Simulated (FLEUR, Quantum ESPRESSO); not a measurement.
A FLEUR input for a self-consistent single point of AlFe (P1, 2 atoms in the cell) (DFT, PBE, all-electron FLAPW (FLEUR), scalar-relativistic valence):

Input of the input generator:

```
AlFe crystal
&input film=f /
2.8455100000 0.0000000000 0.0000000000
0.0000000000 2.8455100000 0.0000000000
0.0000000000 0.0000000000 2.8455100000
1.8897261246
1.0 1.0 1.0

2
13 0.0028710000 -0.0019520000 0.0025620000 : 0.00
26 0.4971290000 0.5019520000 0.4974380000 : 4.00

&comp jspins=2 /
&kpt div1=7 div2=7 div3=7 /
&end /
```

```xml
<?xml version="1.0" encoding="UTF-8" standalone="no"?>
<fleurInput fleurInputVersion="0.39">
   <comment>
      AlFe crystal                                                                                        
   </comment>
   <calculationSetup>
      <cutoffs Kmax="4.0" Gmax="12.0" GmaxXC="12.0" numbands="0"/>
      <scfLoop itmax="100" minDistance="0.00001" maxIterBroyd="15" imix="Anderson" alpha="0.05" precondParam="0.0" spinf="2.0"/>
      <coreElectrons ctail="T" frcor="F" kcrel="0" coretail_lmax="0"/>
      <xcFunctional name="pbe" relativisticCorrections="F"/>
      <magnetism jspins="2"/>
      <soc l_soc="F" theta="0.0" phi="0.0" spav="F"/>
      <expertModes spex="0" secvar="F"/>
      <geometryOptimization l_f="T" forcealpha="1.0" forcemix="BFGS" epsdisp="0.00001" epsforce="0.00001"/>
      <ldaU l_linMix="F" mixParam="0.05" spinf="1.0"/>
   </calculationSetup>
   <cell>
      <bzIntegration valenceElectrons="19.0" mode="gauss" fermiSmearingEnergy="0.00499791">
         <kPointListSelection listName="default-1"/>
         <!-- k-points included here -->
         <xi:include xmlns:xi="http://www.w3.org/2001/XInclude" href="kpts.xml"> </xi:include>
      </bzIntegration>
      <!-- symmetry operations included here -->
      <xi:include xmlns:xi="http://www.w3.org/2001/XInclude" href="sym.xml"> </xi:include>
      <bulkLattice scale="1.0">
         <bravaisMatrix>
            <row-1>    5.3772345848105454     0.0000000000000000     0.0000000000000000</row-1>
            <row-2>    0.0000000000000000     5.3772345848105454     0.0000000000000000</row-2>
            <row-3>    0.0000000000000000     0.0000000000000000     5.3772345848105454</row-3>
         </bravaisMatrix>
      </bulkLattice>
   </cell>
   <atomSpecies>
      <species name="Aluminum (Al)" element="Al" atomicNumber="13">
         <mtSphere radius="1.69" gridPoints="585" logIncrement="0.019"/>
         <atomicCutoffs lmax="6" lnonsphr="4"/>
         <electronConfig flipSpins="F">
            <coreConfig>(1s1/2) (2s1/2) (2p1/2) (2p3/2)</coreConfig>
            <valenceConfig>(3s1/2) (3p1/2) (3p3/2)</valenceConfig>
            <stateOccupation state="(3p1/2)" spinUp="0.1666666667" spinDown="0.1666666667"/>
            <stateOccupation state="(3p3/2)" spinUp="0.3333333333" spinDown="0.3333333333"/>
         </electronConfig>
         <energyParameters s="3" p="3" d="3" f="4"/>
      </species>
      <species name="Iron (Fe) 4.000" element="Fe" atomicNumber="26">
         <mtSphere radius="2.51" gridPoints="867" logIncrement="0.014"/>
         <atomicCutoffs lmax="10" lnonsphr="8"/>
         <electronConfig flipSpins="F">
            <coreConfig>(1s1/2) (2s1/2) (2p1/2) (2p3/2)</coreConfig>
            <valenceConfig>(3s1/2) (3p1/2) (3p3/2) (4s1/2) (3d3/2) (3d5/2)</valenceConfig>
            <stateOccupation state="(3d3/2)" spinUp="2.0" spinDown="0.4"/>
            <stateOccupation state="(3d5/2)" spinUp="3.0" spinDown="0.6"/>
         </electronConfig>
         <energyParameters s="4" p="4" d="3" f="4"/>
         <lo type="SCLO" l="0" n="3" eDeriv="0"/>
         <lo type="SCLO" l="1" n="3" eDeriv="0"/>
      </species>
   </atomSpecies>
   <atomGroups>
      <atomGroup species="Aluminum (Al)">
         <relPos label="                   1">.0028710000 -.0019520000 .0025620000</relPos>
         <force calculate="T" relaxXYZ="TTT"/>
      </atomGroup>
      <atomGroup species="Iron (Fe) 4.000">
         <relPos label="                   2">.4971290000 -.4980480000 .4974380000</relPos>
         <force calculate="T" relaxXYZ="TTT"/>
      </atomGroup>
   </atomGroups>
   <output dos="F" band="F" slice="F">
      <checks vchk="F" cdinf="F"/>
      <bandDOS minEnergy="-.5*Htr" maxEnergy="0.5*Htr" sigma="0.015" storeEVData="T"/>
      <vacuumDOS vacdos="F" integ="F" star="F" nstars="0" locx1="0.0" locy1="0.0" locx2="0.0" locy2="0.0" nstm="0" tworkf="0.0"/>
      <unfoldingBand unfoldBand="F" supercellX="1" supercellY="1" supercellZ="1"/>
      <plotting iplot="0" polar="F">
         <plot TwoD="T" vec1="  1.0  0.0  0.0" vec2="  0.0  1.0  0.0" vec3="  0.0  0.0  1.0" zero="  0.0  0.0  0.0" file="plot"/>
      </plotting>
      <chargeDensitySlicing numkpt="0" minEigenval="0.0" maxEigenval="0.0" nnne="0" pallst="F"/>
      <specialOutput eonly="F"/>
      <magneticCircularDichroism mcd="F" energyLo="-10.0" energyUp="0.0"/>
   </output>
  <!-- We include the file relax.xml here to enable relaxations (see documentation) -->
  <xi:include xmlns:xi="http://www.w3.org/2001/XInclude" href="relax.xml"> <xi:fallback/> </xi:include>
</fleurInput>
```

Q: Give the Quantum ESPRESSO input for the same structure, mesh, smearing and functional.

A: One input that does it (others would too):

```fortran
&CONTROL
 calculation = 'scf'
 prefix = 'run'
 outdir = './tmp'
 pseudo_dir = './'
 tprnfor = .true.
 tstress = .true.
/
&SYSTEM
 ibrav = 0
 nat = 2
 ntyp = 2
 ecutwfc = 50
 ecutrho = 400
 occupations = 'smearing'
 smearing = 'gaussian'
 degauss = 0.0099958
 nspin = 2
 starting_magnetization(2) = 0.250
/
&ELECTRONS
 conv_thr = 1.0d-10
 mixing_beta = 0.5
/
ATOMIC_SPECIES
Al    26.9815  al_pbe_v1.uspp.F.UPF
Fe    55.8450  fe_pbe_v1.5.uspp.F.UPF
CELL_PARAMETERS {bohr}
   5.3772345849     0.0000000000     0.0000000000
   0.0000000000     5.3772345849     0.0000000000
   0.0000000000     0.0000000000     5.3772345849
ATOMIC_POSITIONS {angstrom}
Al    0.0081694592   -0.0055544355    0.0072901966
Fe    1.4145855408    1.4283094355    1.4154648034
K_POINTS {automatic}
7 7 7  0 0 0
```

Basis settings and potentials, where a program has them, do not carry over. This input uses DFT, PBE, plane waves, GBRV 1.5 ultrasoft (PBE) pseudopotentials.

The starting cell comes from a database of computed structures (which also holds hypothetical and non-ambient phases and stackings), without a prior relaxation at this level. Its atoms were displaced at random from the sites of space group no. 221.
